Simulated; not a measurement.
Consider SnS$_{2}$ in the CdI2 type structure (space group P-3m1, No. 164; a = 3.669 Å, c = 5.806 Å; layered, stacked along the Cartesian z axis). Axes: x lies along a and z along c of the hexagonal cell.

All numbers come from an electronic-structure code, PBE-D3(BJ), PAW, cutoff 420 eV, no spin-orbit coupling.

Base values:

```
Quantity               Result
-------------------  --------
Pressure             0.00 GPa
Smallest direct gap   1.70 eV
```

Perturbation: the cell is compressed by 4.37 % along x with no lateral relaxation; the atoms relax in the strained cell.

Problem. What does the calculation give for the pressure and smallest direct gap after the change?

Solution. The pressure (mean of the normal stresses, compression positive) goes from zero to 2.87 GPa; the smallest direct gap grows by 0.22 eV (1.70 eV → 1.92 eV).

No phonon test of stability was made.
